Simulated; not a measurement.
## What x(Zr) = 0.5, 12 atoms, P2_1/m does to HfO2

The parent structure is HfO₂ (space group P4_2/nmc, No. 137; a = 3.5671 Å, c = 5.1660 Å).

The other end (x = 1) is ZrO2 (space group P4_2/nmc, No. 137): 11.09 Å³/atom, gap 4.00 eV; this end may not be an ambient phase.

One thing is altered: Zr replaces 50.0 % of the Hf, ordered in a cell of 12 atoms (starting symmetry P2_1/m) and fully relaxed.

Calculations: PBEsol (PAW, no SOC). Γ-centred 7×9×5 mesh, Fermi–Dirac width 0.05 eV, for the changed cell.

- Volume per atom = 11.02 Å³ (base 10.96 Å³)
- Density = 8.38 g/cm³ (base 10.63 g/cm³)
- Band gap = 4.24 eV (base 4.57 eV)
- Gap character (in this cell's own zone, which can be folded) = indirect, C₂ → Γ
- Mixing energy = 0 meV/atom
- Deviation of the volume from the linear (Vegard-type) interpolation = 0.0 %
- Bowing parameter b of this ordering, from Eg = [1−x] Eg[0] + x Eg[1] − b x [1−x] = 0.2 eV

These are small ordered cells, not random alloys; other orderings at the same x differ. With Hf present, leaving out spin-orbit coupling can change the band edges. Stability against distortions was not tested. This is not the structure that HfO2 has at room temperature and ambient pressure. This is not the structure that ZrO2 has at room temperature and ambient pressure. Labels are those of the standard path for the cell's own space group.
